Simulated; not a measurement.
Starting geometry of a relaxation of a model of amorphous Si32La4O82 on silicon (001), as a machine-learned potential (CHGNet) left it. It is a model cell: composition and starting density were chosen by hand.

```
CELL_PARAMETERS angstrom
     10.94000     0.00000     0.00000
      0.00000    10.94000     0.00000
      0.00000     0.00000    26.00321
ATOMIC_POSITIONS crystal
  Si 0.18150 0.15750 0.99141
  Si 0.34824 0.32088 0.99769
  Si 0.07793 0.63015 0.99245
  Si 0.40528 0.95811 0.98995
  Si 0.65370 0.11272 0.99991
  Si 0.89455 0.41406 0.99895
  Si 0.68684 0.65886 0.99837
  Si 0.87364 0.88210 0.01168
  Si 0.03583 0.21183 0.05863
  Si 0.21589 0.03735 0.07712
  Si 0.00674 0.75275 0.05948
  Si 0.30206 0.44606 0.07152
  Si 0.45692 0.28792 0.07574
  Si 0.75417 0.00410 0.06534
  Si 0.51655 0.74081 0.05757
  Si 0.75755 0.50640 0.05622
  Si 0.13071 0.36341 0.11385
  Si 0.37100 0.12924 0.12312
  Si 0.12900 0.86704 0.11650
  Si 0.39100 0.61799 0.11170
  Si 0.63074 0.37977 0.11249
  Si 0.88705 0.11812 0.11587
  Si 0.62536 0.87158 0.11307
  Si 0.88144 0.62394 0.11284
  Si 0.00016 0.98867 0.16998
  Si 0.24499 0.25082 0.17465
  Si 0.00525 0.49496 0.16494
  Si 0.25908 0.74026 0.16655
  Si 0.49807 0.99091 0.16738
  Si 0.75247 0.24358 0.16456
  Si 0.50856 0.50034 0.16931
  Si 0.75108 0.74477 0.16677
  Si 0.11830 0.11849 0.22246
  Si 0.37897 0.37588 0.22327
  Si 0.13085 0.61868 0.21975
  Si 0.37436 0.86883 0.22199
  Si 0.62678 0.11195 0.21882
  Si 0.87528 0.36954 0.21687
  Si 0.62724 0.62314 0.22292
  Si 0.87447 0.86468 0.22148
  Si 0.99242 0.24559 0.27260
  Si 0.23911 0.98953 0.27319
  Si 0.00328 0.74277 0.27330
  Si 0.25390 0.49905 0.27625
  Si 0.49397 0.23022 0.27022
  Si 0.74951 0.98679 0.27476
  Si 0.49839 0.75055 0.27709
  Si 0.74667 0.48228 0.27113
  Si 0.12061 0.36969 0.32413
  Si 0.35061 0.12149 0.32393
  Si 0.11566 0.87514 0.33072
  Si 0.36866 0.63146 0.33070
  Si 0.62921 0.33504 0.32140
  Si 0.87412 0.11500 0.32499
  Si 0.63202 0.86284 0.33263
  Si 0.87995 0.60371 0.31951
  Si 0.01013 0.03258 0.38451
  Si 0.22037 0.23361 0.37874
  Si 0.00101 0.49179 0.37823
  Si 0.23521 0.74314 0.38216
  Si 0.52405 0.97927 0.40020
  Si 0.71960 0.18908 0.37880
  Si 0.50570 0.53761 0.38722
  Si 0.74710 0.70731 0.37258
  Si 0.90354 0.58141 0.58036
  Si 0.01119 0.01189 0.91423
  Si 0.85530 0.08424 0.81961
  Si 0.75112 0.49367 0.90280
  Si 0.28490 0.29551 0.83641
  Si 0.36419 0.84317 0.48530
  Si 0.43004 0.94550 0.86926
  Si 0.08122 0.40689 0.61816
  Si 0.37888 0.87251 0.68508
  Si 0.31128 0.69563 0.94012
  Si 0.82503 0.37463 0.46191
  Si 0.07608 0.74323 0.88747
  Si 0.62668 0.86675 0.63924
  Si 0.40183 0.22972 0.73744
  Si 0.01288 0.78023 0.64408
  Si 0.70797 0.08813 0.57076
  Si 0.34423 0.34391 0.63319
  Si 0.52942 0.31161 0.89993
  Si 0.07401 0.55317 0.72033
  Si 0.84846 0.32441 0.58006
  Si 0.47212 0.21792 0.54049
  Si 0.56133 0.69734 0.54512
  Si 0.90408 0.97641 0.49693
  Si 0.63833 0.13227 0.88337
  Si 0.15021 0.93944 0.56129
  Si 0.80504 0.72343 0.48929
  Si 0.56530 0.46251 0.49282
  Si 0.33855 0.51409 0.76546
  Si 0.32338 0.04115 0.77102
  Si 0.46954 0.66164 0.85360
  Si 0.90313 0.60748 0.80750
  Si 0.44529 0.58054 0.69414
  La 0.65009 0.82486 0.78030
  La 0.99506 0.88356 0.77129
  La 0.15286 0.19138 0.50755
  La 0.11779 0.08225 0.67840
  O  0.98115 0.90129 0.67777
  O  0.01268 0.68752 0.93886
  O  0.92058 0.99684 0.43612
  O  0.37526 0.57837 0.81937
  O  0.26557 0.91688 0.52251
  O  0.61177 0.74900 0.59951
  O  0.17811 0.01186 0.76082
  O  0.25064 0.92783 0.66702
  O  0.69927 0.60409 0.93826
  O  0.27064 0.01125 0.01270
  O  0.31022 0.24965 0.68129
  O  0.93044 0.27724 0.01747
  O  0.21285 0.35111 0.59986
  O  0.81549 0.46513 0.59830
  O  0.40923 0.92440 0.74508
  O  0.57023 0.10700 0.54873
  O  0.02197 0.67973 0.83524
  O  0.37784 0.48302 0.64872
  O  0.71010 0.97360 0.61026
  O  0.44506 0.27874 0.59722
  O  0.96255 0.52341 0.76084
  O  0.70764 0.46261 0.47307
  O  0.43413 0.80964 0.84437
  O  0.16535 0.07160 0.58961
  O  0.98373 0.29329 0.60731
  O  0.63143 0.61814 0.38965
  O  0.75302 0.21870 0.59763
  O  0.60816 0.65822 0.83468
  O  0.12362 0.09021 0.93873
  O  0.68243 0.82945 0.69395
  O  0.53912 0.32153 0.50636
  O  0.62122 0.09142 0.40916
  O  0.43144 0.75542 0.52753
  O  0.93580 0.44638 0.43406
  O  0.02476 0.49279 0.99825
  O  0.07646 0.43975 0.67887
  O  0.94513 0.09604 0.87106
  O  0.93459 0.09813 0.76696
  O  0.43101 0.62969 0.91429
  O  0.42432 0.82706 0.01763
  O  0.33614 0.02614 0.83508
  O  0.87176 0.61218 0.52105
  O  0.38086 0.72212 0.68460
  O  0.04394 0.99307 0.51952
  O  0.06716 0.68396 0.68877
  O  0.40508 0.02537 0.36902
  O  0.77077 0.78387 0.99019
  O  0.80853 0.06941 0.52453
  O  0.10147 0.82127 0.59456
  O  0.48790 0.92255 0.64667
  O  0.84206 0.41095 0.93968
  O  0.28499 0.76949 0.44262
  O  0.63475 0.41202 0.88541
  O  0.56777 0.00282 0.86469
  O  0.53106 0.40429 0.36229
  O  0.55013 0.54739 0.54456
  O  0.46167 0.33629 0.95516
  O  0.47060 0.92409 0.45566
  O  0.22736 0.61838 0.98102
  O  0.81151 0.93948 0.81516
  O  0.05632 0.89094 0.87801
  O  0.83351 0.52973 0.85168
  O  0.47167 0.51469 0.44884
  O  0.73431 0.16502 0.83577
  O  0.70447 0.09816 0.93856
  O  0.11973 0.13168 0.41004
  O  0.92622 0.95352 0.95860
  O  0.65979 0.72989 0.50026
  O  0.83423 0.71750 0.77873
  O  0.51091 0.05709 0.99887
  O  0.42428 0.32778 0.85644
  O  0.31543 0.35663 0.77293
  O  0.86890 0.84136 0.51584
  O  0.22207 0.71966 0.88972
  O  0.19645 0.55790 0.75454
  O  0.34716 0.17553 0.51356
  O  0.37968 0.94141 0.92807
  O  0.78600 0.25627 0.42902
  O  0.04403 0.52417 0.58279
  O  0.87863 0.32451 0.51832
  O  0.82631 0.72910 0.42811
  O  0.89978 0.70087 0.61792
```

Method: PBE, scalar-relativistic without spin-orbit coupling (plane waves to 420 eV, PAW). Sampling: the zone centre alone; Fermi-Dirac width 0.05 eV; no spin polarisation. The cell may change along c alone.

Neighbours within Si-Si 2.60 Å, Si-La 3.20 Å, Si-O 2.04 Å, La-La 3.96 Å, La-O 3.00 Å, O-O 1.58 Å count as bonded. Two cations that share two anions don't count as bonded, nor two that share one unless they lie closer than Si-Si 2.38 Å, Si-La 3.11 Å, La-La 3.85 Å.

Problem. What does the relaxation do?

Solution. The energy falls by 32 meV/atom in 43 steps, and the largest force component goes from 1.33 to 0.027 eV/Å. The calculation finished and met its thresholds. The volume changes by -1.6 %, to 3062.2 Å³ (the energy change holds a step of up to some meV/atom where a fresh plane-wave basis is taken at the new cell). Stress components of up to 1.1 GPa stay. Mean coordination at one set of cut-offs (metal atoms count anions alone where O, N, F or Cl are present; crystal and film together): Si 3.90 to 3.90, La 5.50 to 5.00, O 2.17 to 2.16. A later run seeded with moments lost them.

Problem. How do the atoms move (Å, apart from the cell's own change and a common shift)?

Solution. 
```tsv
atom	dx	dy	dz
Si12	-0.74	0.36	-0.46
La98	-0.76	0.20	-0.48
O177	-0.38	-0.70	0.16
Si13	0.42	-0.51	-0.35
O154	-0.46	0.06	0.56
O159	0.05	0.68	0.09
O130	0.63	0.24	0.00
O150	0.43	0.16	0.49
O137	-0.52	-0.22	0.30
Si5	-0.50	-0.15	0.34
O165	-0.33	0.28	0.44
O160	-0.60	-0.09	0.05
Si67	-0.51	-0.17	0.28
O171	-0.48	-0.35	0.06
O138	-0.51	-0.02	0.29
O164	-0.45	-0.10	0.34
Si88	-0.39	0.06	0.40
O143	0.27	0.22	0.42
Si60	-0.26	-0.47	0.09
O157	-0.45	0.30	-0.03
O170	-0.31	-0.34	-0.21
Si59	0.38	0.33	0.00
O140	-0.31	-0.04	0.40
Si69	-0.34	-0.19	-0.31
O101	0.18	0.28	-0.37
Si4	-0.40	-0.22	0.18
La97	-0.29	-0.31	-0.19
O131	0.42	0.15	0.10
La100	0.35	0.12	-0.25
O141	-0.36	-0.17	0.21
La99	0.32	0.17	-0.25
Si96	0.35	0.16	0.20
O156	0.39	0.18	0.05
Si82	-0.43	0.05	0.03
O176	0.28	0.31	-0.03
O113	0.30	0.29	-0.03
O153	-0.41	0.01	-0.07
O115	-0.12	0.35	0.18
Si93	-0.32	0.13	0.23
O108	0.35	0.15	-0.16
O124	0.31	0.06	-0.25
Si77	0.33	0.19	0.11
O167	0.08	0.00	0.39
O151	-0.36	-0.15	-0.06
O118	0.30	0.16	0.19
O125	0.34	0.14	-0.06
O134	0.35	0.11	-0.08
O180	0.34	0.12	-0.10
O127	0.34	0.09	-0.09
Si91	0.33	0.15	0.04
Si74	-0.15	0.25	-0.21
Si84	0.33	0.10	-0.07
Si85	0.27	0.21	0.06
O120	0.27	0.20	0.08
Si72	0.27	0.22	-0.05
O122	0.27	0.15	-0.14
Si81	0.25	0.22	0.05
Si73	0.20	0.20	0.19
Si75	0.29	0.14	-0.09
Si71	-0.28	-0.15	0.11
O110	-0.33	0.00	-0.04
O117	-0.31	0.03	0.11
Si20	-0.15	-0.26	-0.12
Si3	0.13	-0.22	0.20
O105	0.13	0.02	-0.30
O168	0.17	0.27	0.03
Si68	-0.30	-0.09	-0.07
O109	-0.30	-0.11	0.02
O179	0.24	0.15	-0.14
O136	0.18	0.26	-0.04
Si89	0.19	0.08	-0.24
O173	0.28	0.05	-0.12
O144	0.17	0.16	-0.20
O149	0.21	0.08	-0.21
O135	-0.16	-0.14	-0.22
Si79	0.18	0.17	-0.18
Si23	-0.03	-0.28	0.08
O107	-0.20	0.15	-0.15
O158	0.11	-0.18	-0.20
O114	0.27	0.08	-0.05
O104	-0.11	-0.14	0.22
O178	0.25	0.12	-0.07
O119	0.23	0.17	-0.02
Si80	0.23	0.13	-0.07
O182	0.18	0.13	-0.16
Si14	-0.16	-0.21	0.05
O162	-0.24	-0.10	-0.07
O161	-0.15	-0.03	0.22
O106	0.07	0.24	0.08
O175	0.01	0.26	0.05
Si65	0.22	0.10	-0.11
O152	0.03	-0.25	-0.06
Si18	0.16	-0.19	-0.09
O139	-0.06	0.22	0.12
Si78	0.09	0.24	0.05
Si86	0.18	0.18	0.04
O174	-0.17	0.00	-0.19
Si8	-0.12	-0.20	0.11
Si66	-0.20	-0.06	0.15
O112	-0.20	-0.13	-0.09
O163	0.21	0.09	0.11
Si2	-0.11	-0.03	0.22
O145	-0.01	0.25	0.00
O116	0.20	0.14	0.03
O132	0.24	-0.04	0.02
Si10	-0.16	0.04	0.18
Si70	0.11	-0.14	-0.16
O169	-0.21	-0.08	-0.07
O129	-0.18	0.11	-0.10
Si32	-0.02	-0.20	0.11
Si87	0.17	0.06	-0.14
Si83	0.03	0.22	0.01
Si6	-0.15	-0.11	-0.12
Si26	0.07	-0.16	-0.13
Si51	0.05	-0.19	0.10
Si15	-0.12	-0.18	-0.04
Si76	-0.19	-0.04	0.09
O146	0.18	0.12	0.01
Si61	0.19	-0.01	-0.10
O148	0.14	0.04	-0.16
O102	0.08	-0.09	0.17
Si39	-0.07	-0.18	0.07
O111	0.15	0.14	-0.01
Si57	0.09	-0.11	-0.14
Si9	-0.17	-0.08	-0.08
O103	0.03	-0.05	-0.19
O142	0.14	0.07	-0.12
O128	-0.12	-0.16	-0.01
Si29	0.04	-0.18	0.04
Si31	-0.06	-0.16	-0.08
Si17	-0.05	-0.16	-0.07
Si22	-0.07	-0.16	-0.08
O126	0.05	-0.07	-0.17
Si34	0.01	-0.17	-0.08
O147	-0.08	-0.16	-0.05
Si90	0.13	0.11	-0.06
Si44	0.06	-0.17	-0.04
O155	0.00	-0.10	0.15
Si11	-0.07	-0.13	0.10
Si7	-0.16	-0.08	0.01
Si1	-0.16	0.00	-0.04
Si95	-0.17	-0.02	0.01
Si62	0.16	0.02	0.04
Si28	0.03	-0.15	-0.06
Si92	-0.03	0.15	0.05
Si48	0.03	-0.13	0.09
O172	-0.03	0.14	-0.06
O166	0.00	-0.10	-0.12
Si52	-0.05	-0.15	0.03
Si24	-0.02	-0.13	0.08
Si27	0.00	-0.15	0.01
Si36	-0.02	-0.14	0.01
Si53	-0.02	-0.07	0.12
Si35	0.04	-0.13	-0.01
Si21	-0.02	-0.11	-0.07
Si47	-0.01	-0.12	0.05
O121	0.01	0.13	-0.03
O133	0.12	-0.02	-0.05
Si58	0.10	0.02	0.08
Si30	0.00	-0.09	-0.08
Si42	0.02	-0.11	0.05
Si19	-0.01	-0.11	0.04
Si94	-0.07	-0.06	0.07
Si38	-0.05	-0.10	-0.03
Si56	0.09	-0.06	0.02
Si40	0.01	-0.11	0.01
Si37	0.04	-0.09	-0.04
O181	0.02	0.03	-0.10
Si43	0.05	-0.08	-0.02
Si54	0.06	-0.03	-0.07
Si33	0.03	-0.09	-0.02
Si25	-0.04	-0.08	-0.01
Si45	0.05	-0.07	-0.02
Si64	0.02	-0.02	-0.08
Si46	0.05	-0.05	-0.04
Si63	0.03	-0.04	0.04
Si55	0.03	-0.03	-0.05
Si16	-0.02	-0.06	0.02
Si49	0.03	-0.02	0.05
Si41	0.04	0.01	-0.04
O123	0.00	-0.04	-0.04
Si50	0.03	0.00	0.00
```
